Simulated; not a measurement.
## LaB6: response to strain

Consider LaB₆ (space group Pm-3m, No. 221; a = 4.155 Å). Axes: x, y, z lie along the cube axes.

Strains are applied to the cell and any free atomic positions relax; under biaxial strain the out-of-plane vector relaxes too.

The values are results of PBE (PAW; 420 eV plane waves; no spin-orbit coupling), not measurements.

Candidates:
(a) biaxial strain −1.86 %, plane normal [111], relaxed out of plane
(b) isotropic strain −2.57 %
(c) uniaxial strain ε_yy = −5.23 %

Notes on the quantities. energy relative to the base: free energy F.

Problem. Order them by energy relative to the base, highest first.

Solution. (c) uniaxial strain ε_yy = −5.23 % (+45 meV/atom), (b) isotropic strain −2.57 % (+35 meV/atom), (a) biaxial strain −1.86 %, plane normal [111], relaxed out of plane (+7.2 meV/atom)

Without a gap, meshes like the base's 11×11×11 leave anisotropic stresses uncertain by several tenths of a GPa, and small strain energies with them. Stability against distortions was not tested. All final runs are without spin polarisation. An odd electron count without spin: LaB6.
